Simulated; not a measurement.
Start of a relaxation of MgI2 on MgI2 on MgI2 on MgI2 on MgI2 (MgI2 octahedral (1T); facing atoms over hollows or bridges):

```
CELL_PARAMETERS angstrom
      4.13330     0.00000     0.00000
     -2.06665     3.57955     0.00000
      0.00000     0.00000    47.40000
ATOMIC_POSITIONS crystal
  I  0.66667 0.33333 0.18987
  Mg 0.00000 0.00000 0.22574
  I  0.33333 0.66667 0.26160
  I  0.66667 0.33333 0.32700
  Mg 0.00000 0.00000 0.36287
  I  0.33333 0.66667 0.39873
  I  0.66667 0.33333 0.46414
  Mg 0.00000 0.00000 0.50000
  I  0.33333 0.66667 0.53586
  I  0.66667 0.33333 0.60127
  Mg 0.00000 0.00000 0.63713
  I  0.33333 0.66667 0.67300
  I  0.66667 0.33333 0.73840
  Mg 0.00000 0.00000 0.77426
  I  0.33333 0.66667 0.81013
```

Method: PBE+D3(BJ) (plane waves to 420 eV, PAW). No spin–orbit coupling. Its k-point mesh 9×9×1, Fermi–Dirac width 0.01 eV. A dipole correction is on.

Held fixed: the whole cell; free forces relaxed under 0.012 eV/Å.

Problem. What does it relax into, and how much energy is released?

Solution. The energy falls by 0.152 eV, and the end has space group P-3m1, which the start had and the run cannot lower; the largest move of an atom within the cell is 0.683 Å (I13).

```
CELL_PARAMETERS angstrom
      4.13330     0.00000     0.00000
     -2.06665     3.57955     0.00000
      0.00000     0.00000    47.40000
ATOMIC_POSITIONS crystal
  I  0.66667 0.33333 0.17641
  Mg 0.00000 0.00000 0.21183
  I  0.33333 0.66667 0.24721
  I  0.66667 0.33333 0.32065
  Mg 0.00000 0.00000 0.35599
  I  0.33333 0.66667 0.39130
  I  0.66667 0.33333 0.46472
  Mg 0.00000 0.00000 0.50005
  I  0.33333 0.66667 0.53537
  I  0.66667 0.33333 0.60862
  Mg 0.00000 0.00000 0.64393
  I  0.33333 0.66667 0.67928
  I  0.66667 0.33333 0.75282
  Mg 0.00000 0.00000 0.78820
  I  0.33333 0.66667 0.82362
```
